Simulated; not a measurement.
# WC, response to strain

The parent structure is WC (space group P-6m2, No. 187; a = 2.9226 Å, c = 2.8464 Å; relaxed with 0.1 eV smearing). Axes: x lies along a and z along c of the hexagonal cell.

Strains are applied to the cell and any free atomic positions relax; under biaxial strain the out-of-plane vector relaxes too.

Levels (PAW, earlier PAW set): PBE (420 eV, no SOC); r2SCAN (500 eV, no SOC).

The base cell above is that of PBE; each level relaxes its own structures.

Notes on the quantities. pressure: mean of the normal stresses, compression positive.

| case | pressure, PBE | pressure, r2SCAN |
|---|---|---|
| biaxial strain −2.47 %, plane normal [001], relaxed out of plane | 15.9 GPa | 16.8 GPa |
| biaxial strain −2.09 %, plane normal [001], relaxed out of plane | 13.2 GPa | 14.0 GPa |
| biaxial strain −1.61 %, plane normal [001], relaxed out of plane | 10.0 GPa | 10.5 GPa |
| biaxial strain −0.91 %, plane normal [001], relaxed out of plane | 5.5 GPa | 5.8 GPa |
| biaxial strain −0.86 %, plane normal [001], relaxed out of plane | 5.2 GPa | 5.5 GPa |
| biaxial strain +0.79 %, plane normal [001], relaxed out of plane | -4.4 GPa | -4.7 GPa |
| biaxial strain +3.71 %, plane normal [001], relaxed out of plane | -18.1 GPa | -19.2 GPa |
| isotropic strain +1.33 % | -14.1 GPa | -14.8 GPa |
| isotropic strain +2.09 % | -21.0 GPa | -22.1 GPa |
| uniaxial strain ε_yy = −3.01 % | 12.1 GPa | 12.7 GPa |
| tensor shear ε_xz = +0.22 % | 0.0 GPa | 0.0 GPa |
| tensor shear ε_xy = +2.23 % | 0.4 GPa | 0.4 GPa |

The two levels differ by at most about 1.1 GPa. They put the cases in the same order.

Stability against distortions was not tested. The final runs are not spin-polarised.
